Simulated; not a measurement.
Registries of Y-slab on PtS2 (PtS2 octahedral (1T); the planes next to the gap being S below and Y above; layers strained to one cell); energies are over the lowest registry tried, which need not be among these:

A. antiparallel, no shift, started at 2.9 Å; facing Y in the hollow over the lower S
B. parallel, shifted by (2/3,1/3), started at 2.9 Å; facing Y in the hollow over Pt
C. parallel, shifted by (1/3,2/3), started at 2.9 Å; facing Y in the hollow over the lower S

Methods: PBE+D3(BJ) (plane waves to 420 eV, PAW); PBE (plane waves to 420 eV, PAW); r2SCAN (plane waves to 500 eV, PAW). Geometries and values that name no level are of the first. Spin–orbit coupling is left out. A dipole correction is on.

Task: Order them by energy over the lowest registry, lowest first.

Result: B (0.0 meV/Å²), C (62.3 meV/Å²), A (63.5 meV/Å²)
